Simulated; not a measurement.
**Competing hops of Ca vacancy in CaCl2 (Pnnm), charge state -2**

Defect: Ca vacancy in CaCl2 (Pnnm), charge state -2. These are PBE, PAW (plane waves to 420 eV) values and carry that method's errors.

72-site cell at the relaxed PBE lattice, the Γ point alone, smearing 0.01 eV, spin-restricted, no finite-size correction. Static, classical nuclei. The charge state is imposed; whether it is stable for some Fermi level was not computed. Forms of the defect that were not tried may lie lower.

Barriers: single points on a 2×2×2 k-point mesh shifted by half a step at the bands' geometries.

```
Route                                       Start site over the lowest site run (eV)  Hop (Å)  Forward barrier (eV)  Backward barrier (eV)                               Neighbours at the start                          Neighbours at the saddle  Saddle order  Forward, on the band's own sampling (eV)
------------------------------------------  ----------------------------------------  -------  --------------------  ---------------------  ----------------------------------------------------  ------------------------------------------------  ------------  ----------------------------------------
a nearby Ca atom hops onto the vacant site                                      0.00     4.90                  0.98                   0.98  Cl at 2.61, 2 Cl at 2.78, 2 Cl at 2.79, Cl at 2.82 Å  Cl at 2.52, Cl at 2.65, Cl at 2.83, Cl at 2.98 Å   first order                                      0.98
```

Paths come from climbing-image nudged elastic band runs.   A further band (a nearby Ca atom hops onto the vacant site, 4.02 Å) gave 0.93 eV forward on its own sampling, 0.93 eV above the lowest site run, but a shoulder points to a second hump between its images, so it is not taken as a result.

The whole set of runs took very roughly 5 core-hours.
